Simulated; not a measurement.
## A 2x2 cell of the unreconstructed (0001) surface of MoP (top plane P), relaxed from a rattled start

All values below come from PBE (plane waves to 420 eV, PAW).

Model: 28-atom slab, 9.6 Å thick at the start (thin: gaps and levels are the slab's own), 5x5x1 mesh, Fermi-Dirac 0.1 eV, dipole correction, 12 atoms held, the rest relaxed; no spin, no spin-orbit, no U.

The work function of the top face comes out as 5.56 eV, the energy released by relaxation is 0.46 eV (set by the size of the random displacements at the start, not a relaxation energy of the surface itself) and the energy gained against the symmetric clean supercell is 0.000 eV. The cost comes out as very roughly 17 core-minutes.
